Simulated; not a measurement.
Structure of molten B32N36Si3 (periodic cell): The frame is taken from the liquid, at a set temperature of 3800 K (mean kinetic temperature of the stretch 4152 K), run with the CHGNet potential and a short-range wall. N atoms were pushed apart under 1.9 Å during the dynamics, to hinder bonds among them. The volume is set by the preparation, not predicted. It is a model cell: composition and starting density were chosen by hand, and all elements were melted together. Levels lie close to the Fermi energy in this frame, and no moments were tried. The stretch lasted under a few ps.

```xyz
71
Lattice="9.1119 0.0000 0.0000 0.0000 9.1119 0.0000 0.0000 0.0000 9.1119" Properties=species:S:1:pos:R:3 pbc="T T T"
B      5.0607     1.3679     3.4812
B      5.1364     3.7543     6.2007
B      2.9215     7.8838     3.0871
B      7.4247     8.2424     7.8684
B      5.0142     7.3009     8.7576
B      4.9885     6.7513     4.0604
B      0.2965     3.6535     4.9063
B      8.7537     8.1727     3.7513
B      5.4742     2.3488     1.8062
B      0.5114     2.0336     1.8154
B      1.6152     4.4813     0.1671
B      7.4455     7.3403     5.5109
B      7.8473     0.6500     0.9257
B      3.8857     4.5547     4.6589
B      3.4544     9.1105     9.0898
B      8.7350     5.6809     3.5575
B      4.1726     9.1005     4.3588
B      2.0775     6.2039     8.0388
B      6.7463     0.4763     4.9356
B      2.5592     2.8824     3.0593
B      8.4543     1.2675     2.8209
B      8.8167     3.1011     3.2743
B      3.3220     5.7294     6.5510
B      6.0837     5.1329     4.9588
B      2.5658     0.9671     5.6694
B      0.6752     7.7667     1.7772
B      9.0316     0.0016     7.8374
B      6.6615     5.0190     1.8351
B      1.8598     1.8221     7.6829
B      6.0830     1.4434     7.6716
B      5.9536     6.3589     7.2275
B      2.7809     3.3350     5.6793
N      6.6102     4.1114     3.9339
N      3.5089     4.3075     6.0314
N      7.2327     5.1814     3.0155
N      0.3126     4.4907     3.6825
N      2.6689     3.5164     4.3508
N      9.0963     7.0430     4.6003
N      4.3681     7.9277     3.2096
N      7.2056     8.5208     4.2956
N      4.3269     2.3134     2.7109
N      4.0528     8.0477     0.4678
N      2.7062     1.4965     8.5970
N      6.6585     1.5557     2.4274
N      5.3966     2.6228     7.1369
N      1.6743     5.9934     0.3257
N      2.6584     3.5547     9.0319
N      8.7325     8.9527     2.6468
N      8.5572     8.7830     0.1004
N      1.8487     7.7567     2.2907
N      1.6805     2.0998     2.4821
N      8.8177     2.0971     4.1132
N      2.0016     6.3400     6.6385
N      4.3844     6.2969     7.4946
N      1.0187     0.3853     7.0267
N      8.3379     2.1006     1.5993
N      8.5310     7.6409     6.7635
N      5.2804     4.2811     1.2342
N      6.5595     0.4490     1.6870
N      6.5146     6.1975     5.8607
N      2.1655     2.1176     6.3724
N      5.3589     0.7593     4.8572
N      0.1168     3.7937     6.2754
N      6.8043     0.3852     7.4174
N      4.4506     5.6315     4.0857
N      2.9293     0.2059     4.6064
N      7.7100     4.8315     8.3953
N      6.3873     7.2082     8.3083
Si     7.7210     3.9847     7.1564
Si     0.9038     7.8430     6.3127
Si     3.9472     3.3900     0.8422
```

All values below come from PBE, scalar-relativistic without spin-orbit coupling (plane waves to 420 eV, PAW). Sampling: the zone centre alone; Fermi-Dirac width 0.1 eV; no spin polarisation. One k-point is coarse where levels lie close to the Fermi energy, as here: forces can move by some tenths of an eV/Å on a denser mesh.

**Question.** What static pressure (without the ions' kinetic part) does the frame have on this sampling and cutoff?

**Answer.** 0.78 GPa

**Question.** Give the DFT forces beside those of the CHGNet potential, and the mean absolute difference of the components.

**Answer.** 
```csv
atom,Fx,Fy,Fz,Fx CHGNet,Fy CHGNet,Fz CHGNet
B1,3.04,2.05,0.81,0.98,-0.13,2.55
B2,0.74,-2.05,2.82,0.17,-2.77,3.13
B3,0.35,-0.02,-2.20,1.04,-0.33,-1.24
B4,-1.00,-1.16,1.60,0.41,-0.36,0.04
B5,-2.07,0.55,-1.51,-1.41,-0.09,-1.23
B6,-0.53,6.62,-3.48,0.28,6.38,-2.65
B7,-1.18,0.32,1.86,-0.99,0.15,1.47
B8,-4.66,-0.47,2.38,-3.21,-0.70,2.94
B9,0.83,1.13,0.19,0.27,2.07,0.79
B10,7.44,1.33,-0.65,6.14,0.87,-0.32
B11,3.65,2.74,-0.76,1.38,2.16,0.17
B12,3.55,-0.07,-0.65,2.51,1.15,-0.13
B13,-2.17,-1.92,-0.37,-0.92,-0.46,-0.32
B14,-2.41,-2.28,-1.86,-2.86,-2.44,-1.76
B15,-2.43,3.66,-1.26,-2.01,3.31,-1.17
B16,-1.43,1.31,0.72,-0.71,0.73,1.24
B17,6.63,-3.11,-1.48,6.66,-1.83,-1.85
B18,-2.14,-0.91,3.68,-1.13,-0.16,3.21
B19,-2.81,-0.66,-0.28,-1.98,-0.31,0.30
B20,2.75,-0.90,2.04,1.48,-0.23,1.50
B21,-1.96,-1.42,4.89,-0.63,-0.28,3.43
B22,0.35,5.05,-0.63,1.16,5.48,0.33
B23,2.43,0.72,3.79,1.73,0.86,2.24
B24,-0.82,-4.94,0.11,-0.01,-2.30,-0.28
B25,-2.05,1.53,0.05,-1.10,0.62,0.47
B26,-3.56,2.08,-0.72,-1.35,1.68,-0.15
B27,0.80,-0.56,1.16,-0.36,-0.62,1.77
B28,-5.26,-2.38,-4.19,-4.08,-2.20,-2.93
B29,-1.26,-3.38,-1.84,-1.58,-2.67,-2.64
B30,-1.96,3.99,-2.79,-2.40,4.04,-2.18
B31,-2.12,-0.81,0.08,-2.33,-0.41,-0.05
B32,-7.31,-9.06,0.78,-6.95,-8.85,1.12
N33,0.21,3.58,1.39,0.95,4.34,0.37
N34,7.63,8.85,7.24,8.54,8.61,6.91
N35,2.66,1.52,1.24,-0.38,-0.76,1.40
N36,-0.21,-3.55,-0.08,-0.77,-2.43,0.14
N37,2.23,0.69,-6.38,1.76,0.49,-6.01
N38,-0.94,-1.88,-2.49,-0.77,-1.73,-3.49
N39,-0.03,-0.14,4.34,-1.08,0.41,2.89
N40,3.29,-3.44,3.08,3.12,-3.69,3.01
N41,-0.68,-1.50,1.54,0.59,-0.94,0.01
N42,1.41,0.45,-2.21,0.83,0.33,-1.76
N43,5.46,-7.83,6.72,4.89,-5.03,6.33
N44,-6.38,0.48,4.71,-6.64,-1.90,0.99
N45,1.14,0.71,-0.90,1.28,1.17,-1.38
N46,-0.18,-2.63,-4.40,-0.03,-2.13,-4.17
N47,-5.16,4.75,-0.12,-2.83,2.12,-0.27
N48,3.54,0.33,-1.62,2.98,-0.88,-2.22
N49,0.21,1.32,-2.78,-0.20,1.48,-2.39
N50,3.86,-0.17,2.46,1.54,0.02,1.41
N51,-1.59,-0.05,-3.12,-0.12,-0.18,-2.26
N52,-1.45,-2.29,1.43,-1.14,-2.05,0.58
N53,-0.78,1.83,1.05,-0.53,0.95,0.88
N54,1.80,-0.63,-1.21,1.74,-0.31,-0.60
N55,-0.85,-1.78,1.24,-1.47,-1.75,0.92
N56,0.84,0.21,-4.82,-0.46,-1.17,-4.90
N57,-8.54,0.57,3.12,-8.30,0.38,2.83
N58,4.31,1.17,1.77,4.01,0.23,1.71
N59,1.17,-0.59,-4.90,1.26,1.32,-1.31
N60,1.13,2.46,-0.53,0.76,0.66,-0.09
N61,3.62,3.43,-5.54,2.62,3.02,-4.08
N62,-2.04,2.29,-1.85,-1.92,1.93,-2.97
N63,-1.73,-0.06,-0.92,-1.16,-0.24,-1.36
N64,0.92,-0.48,-0.68,1.02,-0.82,-0.31
N65,-1.14,-3.75,0.35,-0.80,-4.41,0.83
N66,-5.94,1.01,2.66,-5.42,0.60,1.68
N67,-0.67,3.06,6.27,-0.79,2.46,4.06
N68,-0.24,0.72,-0.24,-0.23,0.10,-0.25
Si69,2.67,-3.18,-5.47,1.89,-2.69,-3.84
Si70,4.03,-1.50,-2.60,4.66,-0.22,-2.00
Si71,2.97,-0.96,0.00,2.41,0.34,0.92
```
(forces in eV/Å)
Mean absolute difference 0.748 eV/Å against an r.m.s. DFT component of 2.96 eV/Å.
